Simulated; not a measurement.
By hand: energy of one form of BN over another

Subject: the energy of one form of BN over another. The value is E(A) − E(B), in meV per atom.

A: BN (wurtzite, P6₃mc), 4 atoms in the cell. Conventional cell: a = b = 2.541 Å, c = 4.203 Å, α = β = 90.00°, γ = 120.00°.

B: BN (P6₃/mmc), 4 atoms in the cell; a layered cell from a database of computed structures, with N directly over N in neighbouring layers. Ordinary hexagonal BN, of the same space group, has B over N instead.
```xyz
4
Lattice="2.5051 0.0000 0.0000 -1.2526 2.1695 0.0000 0.0000 0.0000 7.0984" Properties=species:S:1:pos:R:3 pbc="T T T"
B      1.2526     0.7232     5.3238
B      0.0000     1.4463     1.7746
N      0.0000     0.0000     5.3238
N      0.0000     0.0000     1.7746
```

The program with PAW potentials; structures come from PBE+D3(BJ) relaxations, nuclei static, no net charge. The program runs with its PAW set soft_1. Other levels take these structures. The lattices are those relaxed with PBE+D3(BJ), so at other levels the solids can be strained. A dispersion term (D3(BJ), or D4 for r2SCAN) was computed beside these levels and is taken off wherever the name lacks it.

Total energies of the cells in eV, at zero smearing width. They compare only within one column; the weights balance every element.

```csv
cell,atoms,weight,PBE
A: BN (wurtzite),4,+1,-1084.48503
B: BN (P6₃/mmc),4,−1,-1084.82468
```

PBE: (-1084.48503) − (-1084.82468) = 0.340 eV; dividing by 4 atoms gives 85 meV/atom.

What follows from the PBE value: Against the thermal energy at 300 K, k_BT = 25.9 meV, the difference of 84.9 meV per atom is 3.3 k_BT. To turn the order at 1000 K, where k_BT = 86.2 meV, the higher one would need 0.98 k_B per atom more entropy. These figures hold for PBE without dispersion only: D3(BJ) adds −0.84 eV to cell A and −0.52 eV to cell B, which takes away most of the difference.
